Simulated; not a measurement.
# Step by step: surface energy of the Ag(100) slab, the mean of its two faces

Consider the surface energy of the Ag(100) slab, the mean of its two faces. Reaction: 3 Ag (fcc) → cell A.

A: a slab of Ag (fcc, Fm-3m) cut along (100), 3 atoms, square cell of 2.93 Å (8.6 Å²), symmetry P4/mmm, 4.1 Å thick under 16 Å of vacuum, in-plane vectors held at the crystal's; planes from bottom to top: Ag × 3; all atoms within 0.5 Å of the crystal's sites, so no reconstruction; spin state with PBE: run without spin.

The program with PAW potentials; structures come from PBE relaxations, nuclei static, no net charge. The program runs with its PAW set soft_1. Other levels take these structures. The lattices are those relaxed with PBE, so at other levels the solids can be strained, which adds to the spread. A dispersion term (D3(BJ), or D4 for r2SCAN) was computed beside these levels and is taken off wherever the name lacks it.

Total energies of the cells in eV, at zero smearing width. They compare only within one column; the weights balance every element.

| cell | atoms | weight | PBE | r2SCAN+D4 |
|---|---|---|---|---|
| A: Ag(100) slab | 3 | +1 | -22770.93162 | -22811.24320 |
| Ag (fcc) | 1 | −3 | -7590.61518 | -7604.19007 |

PBE: (-22770.93162) − 3 × (-7590.61518) = 0.9139 eV; dividing by 2 × 8.605 Å² and converting at 16.022 J/m² per eV/Å² gives 0.85 J/m².

r2SCAN+D4: (-22811.24320) − 3 × (-7604.19007) = 1.3270 eV; dividing by 2 × 8.605 Å² and converting at 16.022 J/m² per eV/Å² gives 1.24 J/m².
